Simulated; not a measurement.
## Response to strain in Si

Take Si in the diamond structure (space group Fd-3m, No. 227; a = 5.434 Å) as the base. Axes: x, y, z lie along the cube axes.

Strains are applied to the cell and any free atomic positions relax.

All numbers come from DFT with PBEsol, PAW potentials and a 420 eV plane-wave cutoff, no spin-orbit coupling.

Candidates:
(a) uniaxial strain ε_zz = +0.50 %
(b) uniaxial strain ε_zz = +2.50 %
(c) uniaxial strain ε_zz = −2.00 %
(d) uniaxial strain ε_zz = +1.00 %
(e) uniaxial strain ε_zz = +3.00 %

Notes on the quantities. energy relative to the base: free energy F.

Question: Order them by energy relative to the base, highest first.

Answer: (e) uniaxial strain ε_zz = +3.00 % (+8.7 meV/atom), (b) uniaxial strain ε_zz = +2.50 % (+6.0 meV/atom), (c) uniaxial strain ε_zz = −2.00 % (+3.9 meV/atom), (d) uniaxial strain ε_zz = +1.00 % (+1.0 meV/atom), (a) uniaxial strain ε_zz = +0.50 % (+0.2 meV/atom)

No phonon test of stability was made.
